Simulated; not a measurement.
**TiC: response to strain**

Take TiC in the rock salt structure (space group Fm-3m, No. 225; a = 4.333 Å; relaxed with 0.1 eV smearing) as the base. Axes: x, y, z lie along the cube axes.

Strains are applied to the cell and any free atomic positions relax; under biaxial strain the out-of-plane vector relaxes too.

Method: PBE, scalar-relativistic without spin-orbit coupling.

Notes on the quantities. energy relative to the base: free energy F.

```json
[
 {"biaxial strain, plane normal [111], relaxed out of plane (%)": "-2.5", "energy relative to the base (meV/atom)": "22.4"},
 {"biaxial strain, plane normal [111], relaxed out of plane (%)": "-2.08", "energy relative to the base (meV/atom)": "15.4"},
 {"biaxial strain, plane normal [111], relaxed out of plane (%)": "-1.67", "energy relative to the base (meV/atom)": "9.8"},
 {"biaxial strain, plane normal [111], relaxed out of plane (%)": "-1.25", "energy relative to the base (meV/atom)": "5.4"},
 {"biaxial strain, plane normal [111], relaxed out of plane (%)": "-0.83", "energy relative to the base (meV/atom)": "2.4"},
 {"biaxial strain, plane normal [111], relaxed out of plane (%)": "-0.42", "energy relative to the base (meV/atom)": "?"},
 {"biaxial strain, plane normal [111], relaxed out of plane (%)": "0", "energy relative to the base (meV/atom)": "0.0"}
]
```

Q: Fit ΔE = Aε² + Bε³ (ε in %) to the rows shown and predict the withheld row.

A: Least squares on the printed values gives A = 3.38 and B = -0.084 meV/atom (largest residual 0.0 meV/atom); this predicts 0.6 meV/atom, and the run gives 0.6 meV/atom, in agreement.

No phonon test of stability was made. The final runs are not spin-polarised.
